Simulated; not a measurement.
A working input for HoSI (Pmmn, 6 atoms in the cell) (DFT, PBEsol, plane waves, default PAW files made with PBE):

Input:
```yaml
crystal:
  lattice:
    - [4.159110, 0.000000, 0.000000]
    - [0.000000, 5.314460, 0.000000]
    - [0.000000, 0.000000, 9.893940]
  atoms:
    - { symbol: Ho, position: [0.500000, 0.500000, 0.887370], spin: 4.0 }
    - { symbol: Ho, position: [0.000000, 0.000000, 0.112630], spin: 4.0 }
    - { symbol: S, position: [0.500000, 0.000000, 0.935010] }
    - { symbol: S, position: [0.000000, 0.500000, 0.064990] }
    - { symbol: I, position: [0.500000, 0.000000, 0.334850] }
    - { symbol: I, position: [0.000000, 0.500000, 0.665150] }
basis:
  ecutwfc: 30.9 Ry
kpoints:
  mp_grid: { grid: [5, 4, 3], shift: [0.5, 0.5, 0.5] }
hamiltonian:
  xc: pbesol
  pseudopotentials: { kind: paw }
magnetization:
  spin_polarized: true
scf:
  occupations: { method: fermi_dirac, width: 0.0037 Ry }
output:
  forces: true
  eigenvalues: true
  stress: true
```

The run converged in 24 iterations: free energy E − TS (on the zero of these files) -39060.2344 eV; pressure -0.99 GPa; largest force (vector length) 0.114 eV/Å; size of the cell's spin moment 8.00 μB. Each of these slips is then made, one at a time:

(1)
```diff
+  max_iter: 3
```

(2)
```diff
-kpoints:
-  mp_grid: { grid: [5, 4, 3], shift: [0.5, 0.5, 0.5] }
```

Problem. Predict the outcome of each change.

Solution. 
(1) An iteration limit that is too low. The run ended unconverged after 3 iterations.
```
did not converge after 3 iterations: dr2 = 1.64e1 (threshold 1.00e-7), under the density mixer `msr1`, which `scf.mixing.algorithm: auto` chose by the deck's other keys (type `scf.mixing.algorithm: msr1` to keep it); raise `scf.max_iter`, which need not help a stalled SCF, or adjust the mixing (`scf.mixing`) or, under a smearing, its width (`scf.oc [...]
```

(2) No k-points given. The program stopped before any SCF iteration, with the message: Error: YAML parse error: missing field `kpoints`.

The starting cell comes from a database of computed structures (which also holds hypothetical and non-ambient phases and stackings), without a prior relaxation at this level. The magnetic order is the one reached from the typed start; others were not searched systematically. With U or open f shells several self-consistent states can exist. The f electrons are in the valence without U or exact exchange, which can misplace them near the Fermi level. Spin-orbit terms, which matter for f shells, are left out. The program's pressure includes its estimate of the finite-basis (Pulay) stress.

Left out of this page: 4 runs of the series with a known weakness of the program; 1 run of the series stopped by limits of time or memory.
